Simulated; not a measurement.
# Fe3PtN (Pm-3m, No. 221; start mp-579496)

All values below come from PBEsol (PAW).

Settings: plane-wave cutoff 520 eV, 14×14×14 k mesh, Fermi–Dirac smearing 0.05 eV, spin-polarised start, scalar-relativistic PAW data made under PBE.

Cell (relaxed with PBEsol):

```xyz
5
Lattice="3.7964 0.0000 0.0000 0.0000 3.7964 0.0000 0.0000 0.0000 3.7964" Properties=species:S:1:pos:R:3 pbc="T T T"
Fe     0.0000     1.8982     1.8982
Fe     1.8982     0.0000     1.8982
Fe     1.8982     1.8982     0.0000
Pt     0.0000     0.0000     0.0000
N      1.8982     1.8982     1.8982
```

| Item | Value |
|---|---|
| band gap | zero (no gap) |
| magnetic moment (largest site, within a sphere) | 2.26 μB |

Note: the magnetic order is ferromagnetic; it was assumed, not searched for or taken from measurement.

Moments are spin moments.

Spin–orbit coupling is not included.

A start named mp-… is a Materials Project structure, which can be a computed phase never made.
